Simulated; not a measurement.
Consider a (110) superlattice of 7 layers of ScAs and 7 of KF (both in the rock salt type), in-plane lattice that of BaO; the cell holds Sc7As7K7F7.

The numbers are results of PBE (plane waves to 420 eV, PAW), not measurements. No spin–orbit coupling. Its k-point mesh 9×7×2, Fermi–Dirac width 0.05 eV.

### Question
Predict its period and gap.

### Answer
period: 27.07 Å
in-plane lattice vector: 3.941 Å
strain of bulk ScAs held on this lattice, in plane and along the normal: +1.64 %, then -1.05 %
strain of bulk KF held on this lattice, in plane and along the normal: +2.84 %, then -1.93 %
PBE gap of the superlattice by band count: none (the bands overlap), so that it is metallic at this level
band offsets: not given, since the middle of a layer isn't like its bulk (the averaged potential bends, or planes rumple or pair)
